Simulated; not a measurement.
**CaS, response to strain**

The reference is CaS in the rock salt structure (space group Fm-3m, No. 225).

```
CELL_PARAMETERS angstrom
      0.00000     2.85601     2.85601
      2.85601     0.00000     2.85601
      2.85601     2.85601     0.00000
ATOMIC_POSITIONS crystal
  Ca 0.00000 0.00000 0.00000
  S  0.50000 0.50000 0.50000
```

Cartesian axes are those of the cell as printed.

Strains are applied to the cell and any free atomic positions relax; under biaxial strain the out-of-plane vector relaxes too.

Computed with DFT with PBE, PAW potentials and a 420 eV plane-wave cutoff, without spin-orbit coupling.

Notes on the quantities. in-plane stress: mean in-plane stress (compression positive).

| variant | in-plane stress | out-of-plane strain | shortest interatomic distance |
|---|---|---|---|
| base | – | – | 2.856 Å |
| biaxial strain −2.50 %, plane normal [001], relaxed out of plane | +4.1 GPa | +1.00 % | 2.785 Å |
| biaxial strain −2.00 %, plane normal [001], relaxed out of plane | +3.1 GPa | +0.79 % | 2.799 Å |
| biaxial strain −1.00 %, plane normal [001], relaxed out of plane | +1.5 GPa | +0.39 % | 2.827 Å |
| biaxial strain −0.50 %, plane normal [001], relaxed out of plane | +0.7 GPa | +0.18 % | 2.842 Å |
| biaxial strain +0.50 %, plane normal [001], relaxed out of plane | -0.7 GPa | -0.20 % | 2.850 Å |
| biaxial strain +1.00 %, plane normal [001], relaxed out of plane | [?] | [?] | [?] |
| biaxial strain +2.00 %, plane normal [001], relaxed out of plane | -2.4 GPa | -0.75 % | 2.835 Å |
| biaxial strain +2.50 %, plane normal [001], relaxed out of plane | -2.9 GPa | -0.93 % | 2.829 Å |
| biaxial strain +3.00 %, plane normal [001], relaxed out of plane | -3.4 GPa | -1.11 % | 2.824 Å |

Task: Complete the table.

Result: 
- biaxial strain +1.00 %, plane normal [001], relaxed out of plane, in-plane stress: -1.3 GPa
- biaxial strain +1.00 %, plane normal [001], relaxed out of plane, out-of-plane strain: -0.38 %
- biaxial strain +1.00 %, plane normal [001], relaxed out of plane, shortest interatomic distance: 2.845 Å

Stability against distortions was not tested.
